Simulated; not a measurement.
## PBE against r2SCAN: AlAs, holes 2.0×10^21 cm⁻³

Consider AlAs in the zinc blende structure (space group F-43m, No. 216; a = 5.728 Å).

(Cell as relaxed with PBE.)

Levels (PAW): PBE (420 eV, without spin-orbit coupling); r2SCAN (500 eV, without spin-orbit coupling).

Each level relaxes its own structure.

| base | PBE | r2SCAN |
|---|---|---|
| volume per atom | 23.50 Å³ | 22.88 Å³ |
| lattice parameter a | 5.728 Å | 5.678 Å |
| band gap | 1.50 eV | 1.82 eV |

Now apply this change: holes 2.0×10^21 cm⁻³, on a uniform background at fixed cell.

```csv
quantity,PBE,r2SCAN
Fermi level relative to the doped band's edge (positive inside the band; to 0.05 eV),+0.30 eV,[?]
"valley order (the lowest conduction-band minima on the path, energy above the VBM, named in the base's zone)",X along ⟨100⟩ 1.58 eV; Γ 1.80 eV; L along ⟨111⟩ 2.06 eV,[?]
```

Question: Predict the r2SCAN column.

Answer: 
- Fermi level relative to the doped band's edge (positive inside the band; to 0.05 eV), r2SCAN: +0.30 eV
- valley order (the lowest conduction-band minima on the path, energy above the VBM, named in the base's zone), r2SCAN: X along ⟨100⟩ 1.89 eV; Γ 2.66 eV; L along ⟨111⟩ 2.66 eV

Both order the valleys alike; the two agree on the Fermi level from band edge. Neither level is exact; r2SCAN is the comparison here, not a measurement.

Carriers are added with a uniform compensating background; total energy and stress of such cells depend on the potential's zero and are not compared; many-body gap narrowing is missing at this level. Whether these cells are dynamically stable was not tested.
